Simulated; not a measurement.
A computed series for BaF2: response to strain

Base system: BaF$_{2}$ (space group Pnma, No. 62; a = 6.643 Å, b = 4.013 Å, c = 7.857 Å; a cell from a computed database, its experimental status unchecked). Axes: x, y, z lie along a, b, c of the conventional cell.

Strains are applied to the cell and any free atomic positions relax; under biaxial strain the out-of-plane vector relaxes too; under stress the whole cell relaxes.

The values are results of PBEsol (plane waves to 420 eV, PAW, no SOC), not measurements.

| change | volume per atom | band gap | width of the top valence band |
|---|---|---|---|
| base | 17.46 Å³ | 7.06 eV | 0.24 eV |
| biaxial strain +2.28 %, plane normal [001], relaxed out of plane | 17.93 Å³ | 6.90 eV | 0.26 eV |
| isotropic strain −1.53 % | 16.67 Å³ | 7.09 eV | 0.25 eV |
| uniaxial stress, 1 GPa tension along x | 17.57 Å³ | 6.98 eV | 0.25 eV |

Gaps are Kohn–Sham eigenvalue differences; semilocal functionals usually give less than the measured gap. Stability under load was not tested beyond the relaxation.

The program is a code for electronic structure.
